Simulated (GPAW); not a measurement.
Input and output of a self-consistent single point for TiO₂ (I4_1/amd, 6 atoms in the cell) (GPAW).

Computed with revPBE, LCAO dzp, GPAW PAW datasets revPBE (gpaw-data 1.0.1) in GPAW.

```yaml
crystal:
  lattice:
    - [-1.89562, 1.89562, 4.81857]
    - [1.89562, -1.89562, 4.81857]
    - [1.89562, 1.89562, -4.81857]
  atoms:
    - { symbol: Ti, position: [0.00000, 0.00000, 0.00000] }
    - { symbol: Ti, position: [0.75000, 0.25000, 0.50000] }
    - { symbol: O, position: [0.95715, 0.45715, 0.50000] }
    - { symbol: O, position: [0.20715, 0.20715, 0.00000] }
    - { symbol: O, position: [0.79285, 0.79285, 0.00000] }
    - { symbol: O, position: [0.54285, 0.04285, 0.50000] }
```

Reference input (self-consistent single point, DFT revPBE, LCAO dzp, GPAW PAW datasets revPBE (gpaw-data 1.0.1)): mode = lcao; h = 0.18 Å; basis = dzp; xc = revPBE; kpts = 5 5 5; mesh shift (steps) = 0 0 0; occupations.name = methfessel-paxton; occupations.width = 0.01 eV; occupations.order = 0; convergence.density = 1e-05 e/electron; convergence.energy = 1e-05 eV/electron; symmetry.symmorphic = false. This run's input differs from it in these lines:

```diff
@@ -16,3 +16,3 @@
 calc = GPAW(mode='lcao',
-            h=0.18,
+            h=0.158,
             basis='dzp',
```

The program printed (abridged):

```
     iter     time        total  log10-change:
                         energy   eigst   dens
iter:   1 --:--:--   -54.213069        c
iter:   2 --:--:--   -51.645200        c -0.96
iter:   3 --:--:--   -46.427190        c -1.03
iter:   4 --:--:--   -48.358403        c -1.49
iter:   5 --:--:--   -46.457949        c -1.19
iter:   6 --:--:--   -46.453547        c -2.29
iter:   7 --:--:--   -46.451427        c -2.44
iter:   8 --:--:--   -46.451547        c -2.99
iter:   9 --:--:--   -46.450411        c -2.95
iter:  10 --:--:--   -46.450415        c -3.86
iter:  11 --:--:--   -46.450410c       c -3.89
iter:  12 --:--:--   -46.450410c       c -4.08
iter:  13 --:--:--   -46.450409c       c -4.13
iter:  14 --:--:--   -46.450409c       c -4.33
iter:  15 --:--:--   -46.450409c       c -4.36
   [... 3 lines left out ...]
iter:  19 --:--:--   -46.450409c       c -4.66
iter:  20 --:--:--   -46.450409c       c -4.67
iter:  21 --:--:--   -46.450409c       c -4.81
iter:  22 --:--:--   -46.450409c       c -4.86
iter:  23 --:--:--   -46.450409c       c -5.15c
Converged after 23 iterations.

Dipole moment: (-7.621308, 5.169018, 0.998435) |e|*Ang

Energy contributions relative to reference atoms: (reference = -54624.750365)

Kinetic:        +64.674113
Potential:      -73.035815
External:        +0.000000
XC:             -41.331440
Entropy (-ST):   +0.000000
Local:           +3.242733
SIC:             +0.000000
--------------------------
Free energy:    -46.450409
Extrapolated:   -46.450409

Showing only first 2 kpts
 Kpt  Band  Eigenvalues  Occupancy
  0    22      3.74402    2.00000
  0    23      3.74690    2.00000
  0    24      6.18226    0.00000
  0    25      6.86749    0.00000

  1    22      3.57781    2.00000
  1    23      3.96978    2.00000
  1    24      6.96894    0.00000
  1    25      7.18298    0.00000

Fermi level: 5.11617

Gap: 2.028 eV
Transition (v -> c):
   [... lines left out ...]
Direct/indirect transitions are different
Direct gap: 2.335 eV
Transition at: (s=0, k=4, n=23, [0.20, 0.20, -0.20])
Energy (eV): -46.450409

Forces in eV/Ang:
  0 Ti    0.00000    0.00000   -0.00000
  1 Ti    0.00000    0.00000   -0.00000
  2 O     0.00000    0.00000    0.27615
  3 O     0.00000    0.00000    0.27615
  4 O     0.00000    0.00000   -0.27615
  5 O     0.00000    0.00000   -0.27615
```

The run converged in 23 iterations. Against the reference run the free energy goes down by 344 meV/atom, the largest force goes from 0.345 to 0.276 eV/Å and the gap on the mesh moves little (2.030 to 2.028 eV). The full log also holds: “site-packages/gpaw/utilities/gpts.py:44: UserWarning: Initial realspace grid (24,24,16) inconsistent with symmetries.”. The full log also holds: “site-packages/gpaw/utilities/gpts.py:71: UserWarning: Using symmetrized grid: (24,24,24).”.

The starting cell comes from a database of computed structures (which also holds hypothetical and non-ambient phases and stackings), without a prior relaxation at this level. Its lattice was rescaled by a random factor within 2.5 % of one. Values carry the incompleteness of an atom-centred basis. The shifts in energy and force between the two runs come from the real-space grid alone, so the reference run's grid is too coarse for either, and this run's isn't shown to be converged.

Cost on one core of a shared machine: roughly 10 min.
